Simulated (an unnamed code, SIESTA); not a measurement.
## SnBi₃ (I4/mmm, 4 atoms in the cell) computed with different codes at matched settings

Relaxation of cell and atoms.

```xyz
4
Lattice="-2.3506 2.3506 5.6640 2.3506 -2.3506 5.6640 2.3506 2.3506 -5.6640" Properties=species:S:1:pos:R:3 pbc="T T T"
Sn     0.0000     0.0000     0.0000
Bi     0.0000     0.0000     5.6640
Bi     2.3506     0.0000     2.8320
Bi     0.0000     2.3506     2.8320
```

Shared settings, as the unnamed code writes them: kpoints.mp_grid.grid = 6 6 6; scf.occupations.method = fermi_dirac; scf.occupations.width = 0.0073 Ry. Potentials and cutoffs stand in the table.

```
code                                                                                                                            model  final volume (Å³/atom)       cutoff
------  -----------------------------------------------------------------------------------------------------------------------------  ----------------------  -----------
unnamed                                                                                               PBEsol, PAW files made with PBE                   29.36      default
SIESTA  GGA PBEsol, numerical atomic orbitals TZP, PseudoDojo PBEsol standard norm-conserving potentials (rewritten from UPF to PSML)                   29.38  grid 350 Ry
```

Spin-orbit coupling is off in both runs.

The spread over the programs that give each value: final volume within 0.02 Å³/atom. The cell shapes agree less well: half the long axis shrinks from 5.66 Å to 4.79 Å in the unnamed code and to about 4.84 Å in SIESTA.

SIESTA uses small atom-centred bases, whose incompleteness enters pressures, forces and empty levels differently from a plane-wave cutoff. The programs treat the finite-basis stress differently while the cell relaxes: the unnamed code adds an estimate of it.

The starting cell comes from a database of computed structures (which also holds hypothetical and non-ambient phases and stackings), without a prior relaxation at this level.

Keys are those of the unnamed code.
